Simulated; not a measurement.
Start from BAs in the zinc blende structure (space group F-43m, No. 216; a = 4.809 Å). Axes: x, y, z lie along the cube axes.

The values are results of an electronic-structure code, PBE, PAW, cutoff 420 eV, no SOC, earlier PAW set, not measurements.

Base values:

The valley order is a point along ⟨100⟩, about 1.1 Å⁻¹ from Γ 1.21 eV; L along ⟨111⟩ 2.57 eV.

It is then changed as follows: biaxial strain −2.40 %, plane normal [001], relaxed out of plane (Cartesian); in-plane vectors clamped, the third vector and the atoms free.

**Question.** Predict the new in-plane stress, ratio −ε⊥/ε∥ and valley order.

**Answer.** The mean in-plane stress (compression positive) is +7.9 GPa; the ratio −ε⊥/ε∥ amounts to 0.47; the valley order (the lowest conduction-band minima on the path, energy above the VBM, named in the base's zone) goes from a point along ⟨100⟩, about 1.1 Å⁻¹ from Γ 1.21 eV; L along ⟨111⟩ 2.57 eV to a point along [010], about 1.0 Å⁻¹ from Γ 0.90 eV; a point along [001], about 1.0 Å⁻¹ from Γ 1.37 eV.

The levels and masses belong to the bands next to the band gap. Stability against distortions was not tested.
